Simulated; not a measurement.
Start from TiC in the rock salt structure (space group Fm-3m, No. 225; a = 4.333 Å; relaxed with 0.1 eV smearing). Axes: x, y, z lie along the cube axes.

Calculations: PBE, no spin-orbit coupling.

For the base:

Volume per atom: 10.17 Å³

It is then changed as follows: biaxial strain −1.67 %, plane normal [111], relaxed out of plane (Cartesian); in-plane vectors clamped, the third vector and the atoms free.

How does this affect the volume per atom and in-plane stress?

The volume per atom shrinks by 0.24 Å³ (10.17 Å³ → 9.93 Å³); the mean in-plane stress (compression positive) comes out as +9.5 GPa.

No phonon test of stability was made. All final runs are without spin polarisation.
